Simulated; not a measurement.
Start of a relaxation of (Al,Tl)As alloy cell Al15TlAs16 (zinc blende start), prepared with a machine-learned potential:

```yaml
crystal:
  lattice:
    - [-5.77150, 5.77150, 5.77150]
    - [5.77150, -5.77150, 5.77150]
    - [5.77150, 5.77150, -5.77150]
  atoms:
    - { symbol: Al, position: [0.99917, 0.25000, 0.75196] }
    - { symbol: Al, position: [0.99917, 0.50196, 0.50000] }
    - { symbol: Al, position: [0.99804, 0.74721, 0.24804] }
    - { symbol: Al, position: [0.25000, 0.99917, 0.75196] }
    - { symbol: Al, position: [0.99804, 0.99804, 0.99721] }
    - { symbol: Tl, position: [0.25000, 0.25000, 0.50000] }
    - { symbol: Al, position: [0.25000, 0.50196, 0.24917] }
    - { symbol: Al, position: [0.50083, 0.75280, 0.75083] }
    - { symbol: Al, position: [0.25000, 0.75000, 0.00000] }
    - { symbol: Al, position: [0.50196, 0.99917, 0.50000] }
    - { symbol: Al, position: [0.50196, 0.25000, 0.24917] }
    - { symbol: Al, position: [0.75280, 0.50083, 0.75083] }
    - { symbol: Al, position: [0.50083, 0.50083, 0.00279] }
    - { symbol: Al, position: [0.75000, 0.75000, 0.50000] }
    - { symbol: Al, position: [0.74721, 0.99804, 0.24804] }
    - { symbol: Al, position: [0.75000, 0.25000, 0.00000] }
    - { symbol: As, position: [0.25000, 0.50132, 0.99967] }
    - { symbol: As, position: [0.25000, 0.74967, 0.75132] }
    - { symbol: As, position: [0.25000, 0.97775, 0.50000] }
    - { symbol: As, position: [0.50132, 0.25000, 0.99967] }
    - { symbol: As, position: [0.25000, 0.25000, 0.22775] }
    - { symbol: As, position: [0.52225, 0.52225, 0.77225] }
    - { symbol: As, position: [0.50132, 0.74967, 0.50000] }
    - { symbol: As, position: [0.75033, 0.00165, 0.00033] }
    - { symbol: As, position: [0.49835, 0.99868, 0.24868] }
    - { symbol: As, position: [0.74967, 0.25000, 0.75132] }
    - { symbol: As, position: [0.74967, 0.50132, 0.50000] }
    - { symbol: As, position: [0.00165, 0.75033, 0.00033] }
    - { symbol: As, position: [0.75033, 0.75033, 0.25165] }
    - { symbol: As, position: [0.99868, 0.99868, 0.74835] }
    - { symbol: As, position: [0.97775, 0.25000, 0.50000] }
    - { symbol: As, position: [0.99868, 0.49835, 0.24868] }
```

These are PBE (plane waves to 420 eV, PAW) values and carry that method's errors. Spin–orbit coupling is left out. Its k-point mesh 3×3×3, Fermi–Dirac width 0.01 eV.

Held fixed: nothing of the cell; free forces relaxed under 0.03 eV/Å.

Task: What does it relax into, and how much energy is released?

Result: The energy falls by 0.042 eV, and the end has space group I-43m, which the start had and the run cannot lower.

```yaml
crystal:
  lattice:
    - [-5.76225, 5.76225, 5.76225]
    - [5.76225, -5.76225, 5.76225]
    - [5.76225, 5.76225, -5.76225]
  atoms:
    - { symbol: Al, position: [0.99735, 0.25000, 0.75235] }
    - { symbol: Al, position: [0.99735, 0.50235, 0.50000] }
    - { symbol: Al, position: [0.99765, 0.74499, 0.24765] }
    - { symbol: Al, position: [0.25000, 0.99735, 0.75235] }
    - { symbol: Al, position: [0.99765, 0.99765, 0.99499] }
    - { symbol: Tl, position: [0.25000, 0.25000, 0.50000] }
    - { symbol: Al, position: [0.25000, 0.50235, 0.24735] }
    - { symbol: Al, position: [0.50265, 0.75501, 0.75265] }
    - { symbol: Al, position: [0.25000, 0.75000, 0.00000] }
    - { symbol: Al, position: [0.50235, 0.99735, 0.50000] }
    - { symbol: Al, position: [0.50235, 0.25000, 0.24735] }
    - { symbol: Al, position: [0.75501, 0.50265, 0.75265] }
    - { symbol: Al, position: [0.50265, 0.50265, 0.00501] }
    - { symbol: Al, position: [0.75000, 0.75000, 0.50000] }
    - { symbol: Al, position: [0.74499, 0.99765, 0.24765] }
    - { symbol: Al, position: [0.75000, 0.25000, 0.00000] }
    - { symbol: As, position: [0.25000, 0.50084, 0.99809] }
    - { symbol: As, position: [0.25000, 0.74809, 0.75084] }
    - { symbol: As, position: [0.25000, 0.98059, 0.50000] }
    - { symbol: As, position: [0.50084, 0.25000, 0.99809] }
    - { symbol: As, position: [0.25000, 0.25000, 0.23059] }
    - { symbol: As, position: [0.51941, 0.51941, 0.76941] }
    - { symbol: As, position: [0.50084, 0.74809, 0.50000] }
    - { symbol: As, position: [0.75191, 0.00275, 0.00191] }
    - { symbol: As, position: [0.49725, 0.99916, 0.24916] }
    - { symbol: As, position: [0.74809, 0.25000, 0.75084] }
    - { symbol: As, position: [0.74809, 0.50084, 0.50000] }
    - { symbol: As, position: [0.00275, 0.75191, 0.00191] }
    - { symbol: As, position: [0.75191, 0.75191, 0.25275] }
    - { symbol: As, position: [0.99916, 0.99916, 0.74725] }
    - { symbol: As, position: [0.98059, 0.25000, 0.50000] }
    - { symbol: As, position: [0.99916, 0.49725, 0.24916] }
```
